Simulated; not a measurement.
Terminations of the (100) surface of bcc Fe, ferromagnetic, measured from the surface 'a pseudomorphic layer of Au in the host's stacking'. Atoms come from or go to: Au: fcc Au, Cu: fcc Cu, Fe: bcc Fe, ferromagnetic, Ga: alpha gallium, Mn: fcc-type Mn, layered antiferromagnet, Mo: bcc Mo, Re: hcp Re, Rh: fcc Rh, Ta: bcc Ta, Ti: hcp Ti, W: bcc W, Zn: hcp Zn. ΔE is the energy of forming the row's surface from that one (negative: more stable at these reservoirs); the vacuum level's shift is aligned on the shared bottom. No zero-point or thermal terms. These are constructed structures in small cells; real faces may alloy, dewet or reconstruct in larger ones, and not all known structures of the face are among them. Slabs of about 9 Å with all that they carry, Fermi-Dirac smearing of 0.1 eV. Bottom of the slabs: a bare face, its two planes held. Relaxed from the named starts with such symmetry as they have, on meshes of like density; energies extrapolated to zero smearing; no spin-orbit coupling, no U. Bonds marked as formed are only those gained as the layer relaxed inwards (to the Fe atom straight below), on top of the four to the nearest Fe plane. Spin-polarised runs, if any, are marked in brackets, and their order is one that fits the cell; the others ran without spin. Where a second, spin-polarised start was run, the lower counts. A dash marks a value that is undefined for that row (no clear gap, or no work function of a gapped slab) or was not read reliably on its mesh.

Method: PBE (plane waves to 420 eV, PAW).

```
surface                                                                                           atoms added per 1x1  ΔE per 1x1 (eV)  shift of the vacuum level (eV)  work function (eV)
------------------------------------------------------------------------------------------------  -------------------  ---------------  ------------------------------  ------------------
a layer of W in place of the second plane [spin, 11.5 μB a cell]                                   -1 Au, -1 Fe, +1 W                …                           -0.91                3.97
a pseudomorphic layer of Au in the host's stacking [spin, 15.2 μB a cell]                                        none             0.00                            0.00                4.88
a pseudomorphic layer of Ga in the host's stacking [spin, 14.2 μB a cell]                                -1 Au, +1 Ga                …                           -0.97                3.92
a layer of Mo in place of the second plane [spin, 11.9 μB a cell]                                 -1 Au, -1 Fe, +1 Mo             1.11                           -0.93                3.96
a pseudomorphic layer of Mn in the host's stacking (1 Fe–Mn bonds formed) [spin, 17.3 μB a cell]         -1 Au, +1 Mn             0.67                           -1.10                3.79
a pseudomorphic layer of Zn in the host's stacking [spin, 13.9 μB a cell]                                -1 Au, +1 Zn                …                           -1.05                3.82
a pseudomorphic layer of Cu in the host's stacking [spin, 15.0 μB a cell]                                -1 Au, +1 Cu             0.50                           -0.45                4.43
a pseudomorphic layer of Rh in the host's stacking (1 Fe–Rh bonds formed) [spin, 16.0 μB a cell]         -1 Au, +1 Rh             0.34                           -0.35                4.52
a pseudomorphic layer of Ti in the host's stacking (1 Fe–Ti bonds formed) [spin, 13.1 μB a cell]         -1 Au, +1 Ti             0.10                           -0.80                4.08
a layer of Ti in place of the second plane [spin, 11.2 μB a cell]                                 -1 Au, -1 Fe, +1 Ti             0.30                           -0.86                4.03
a pseudomorphic layer of Re in the host's stacking (1 Fe–Re bonds formed) [spin, 14.1 μB a cell]         -1 Au, +1 Re             1.21                            0.07                4.93
a pseudomorphic layer of Ta in the host's stacking (1 Fe–Ta bonds formed) [spin, 14.1 μB a cell]         -1 Au, +1 Ta             0.75                           -0.10                4.78
```

Task: What belongs in the gaps?

Result: 
- a layer of W in place of the second plane [spin, 11.5 μB a cell], ΔE per 1x1 (eV): 1.12
- a pseudomorphic layer of Ga in the host's stacking [spin, 14.2 μB a cell], ΔE per 1x1 (eV): -0.29
- a pseudomorphic layer of Zn in the host's stacking [spin, 13.9 μB a cell], ΔE per 1x1 (eV): -0.06
